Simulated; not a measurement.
Given:

```xyz
2
Lattice="0.0000 3.2147 3.2147 3.2147 0.0000 3.2147 3.2147 3.2147 0.0000" Properties=species:S:1:pos:R:3 pbc="T T T"
In     0.0000     0.0000     0.0000
Sb     1.6073     1.6073     1.6073
```

Calculation: PBEsol, rigid bands (plane waves, PAW, scalar-relativistic). Condition of this run: hydrostatic pressure 2 GPa (the target of the relaxation). Geometry: cell and atoms relaxed with PBEsol, then loaded as said.

Task: Is this a good metal at this level?

Result: No. No gap shows, but r2SCAN opens one on the same cell, so the missing gap may be the functional's error (that test had no spin-orbit coupling). N(E_F) = 0.00158 states/eV a cell at 300 K and the Drude plasma energy along the best axis is 0.150 eV, far under the several eV of a simple or noble metal.

Spin-orbit coupling is left out; it can open or close a small gap.
